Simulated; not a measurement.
**(Hf,La)(O,F)O: Hf$_{7}$LaFO$_{15}$**

A 24-atom cell of (Hf,La)(O,F)O started in the polar orthorhombic (Pca2_1) structure, site fractions Hf 0.875, La 0.125, O 0.875, F 0.125, short-range order -0.14 among the nearest mixed sites of the first mixed sublattice (0 is random, a negative value favours unlike neighbours), space group P1 at the end.

The mixing enthalpy and Vegard's line are taken against HfO$_2$ in the polar orthorhombic (Pca2_1) structure and LaFO, which left that structure on relaxation and ended tetragonal (P4/nmm), both relaxed in 24-atom cells on the same mesh. Neither need be the stable form.

Values marked by level come from PBE (plane waves to 420 eV, PAW); PBE with spin-orbit coupling (plane waves to 420 eV, PAW). Geometries and values that name no level are of the first. Values not marked SOC have no spin–orbit coupling; PBE gaps are too small against experiment. Its k-point mesh 4×4×4, Fermi–Dirac width 0.01 eV.

```
Quantity                                                                                                Value
----------------------------------------------------------  -------------------------------------------------
volume per atom                                                                                      12.02 Å³
Hf–O bonds (within 1.22 times the sum of covalent radii)         2.184 Å on average, from 1.985 to 2.614 (47)
La–O bonds (within 1.22 times the sum of covalent radii)          2.482 Å on average, from 2.300 to 2.902 (7)
F–Hf bonds (within 1.22 times the sum of covalent radii)          2.163 Å on average, from 2.113 to 2.213 (2)
F–La bonds (within 1.22 times the sum of covalent radii)          2.306 Å on average, from 2.306 to 2.306 (1)
mixing enthalpy per site of the first mixed sublattice                                                181 meV
departure of the mean lattice parameter from Vegard's line  under 0.15 %, inside the noise of the relaxations
PBE gap over the mesh and listed points off it                                                        4.35 eV
PBE+SOC gap over the mesh and listed points off it                                                    4.28 eV
```

```yaml
crystal:
  lattice:
    - [0.00728, 5.09489, 5.12993]
    - [0.04881, -5.23017, 5.26448]
    - [5.39594, -5.18412, 0.09638]
  atoms:
    - { symbol: Hf, position: [0.26188, 0.96059, 0.03696] }
    - { symbol: Hf, position: [0.77375, 0.47303, 0.03207] }
    - { symbol: Hf, position: [0.21894, 0.50687, 0.96405] }
    - { symbol: Hf, position: [0.71851, 0.02243, 0.98400] }
    - { symbol: La, position: [0.73467, 0.99596, 0.48486] }
    - { symbol: Hf, position: [0.23690, 0.49545, 0.47563] }
    - { symbol: Hf, position: [0.75315, 0.50649, 0.52448] }
    - { symbol: Hf, position: [0.25362, 0.97859, 0.53808] }
    - { symbol: O, position: [0.37057, 0.97341, 0.34259] }
    - { symbol: O, position: [0.90198, 0.47567, 0.36140] }
    - { symbol: O, position: [0.20931, 0.66199, 0.61941] }
    - { symbol: F, position: [0.72398, 0.18888, 0.64551] }
    - { symbol: O, position: [0.54113, 0.37423, 0.12527] }
    - { symbol: O, position: [0.02369, 0.84420, 0.10963] }
    - { symbol: O, position: [0.09777, 0.28940, 0.85274] }
    - { symbol: O, position: [0.60649, 0.80942, 0.83737] }
    - { symbol: O, position: [0.85257, 0.61770, 0.74541] }
    - { symbol: O, position: [0.34701, 0.14421, 0.72677] }
    - { symbol: O, position: [0.90621, 0.09713, 0.25519] }
    - { symbol: O, position: [0.40704, 0.58982, 0.29972] }
    - { symbol: O, position: [0.14725, 0.85071, 0.79913] }
    - { symbol: O, position: [0.60626, 0.37514, 0.78232] }
    - { symbol: O, position: [0.62488, 0.85427, 0.22485] }
    - { symbol: O, position: [0.13445, 0.36642, 0.23256] }
```
